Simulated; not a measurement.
Band offsets of HgTe less CdTe at a (001) junction, both in the zinc blende type on the lattice of InSb, plain interfaces, from a 6/6 superlattice relaxed at PBE. Every level ran on that geometry; hybrids on coarser meshes.

Values marked by level come from PBE (plane waves to 420 eV, PAW); HSE06 (plane waves to 420 eV, PAW); HSE06 with spin-orbit coupling (plane waves to 420 eV, PAW). Geometries and values that name no level are of the first. Values not marked SOC have no spin–orbit coupling. Its k-point mesh 7×7×1, Fermi–Dirac width 0.01 eV. HSE06 ran on meshes of its own (4×4×3, 4×4×1); its edges and gaps are taken over the mesh and over extra points off it, mostly where PBE has its edges.

| level | valence offset (eV) | conduction offset (eV) | alignment |
|---|---|---|---|
| HSE06 | +0.50 | – | – |
| HSE06+SOC | +0.55 | – | – |

### Question
Why is there no PBE row?

### Answer
At PBE a layer or the superlattice has no gap, or next to none, so band counts don't tell its edges and its line-up can't be trusted. That isn't PBE's failing alone: real HgTe is a semimetal with inverted bands.
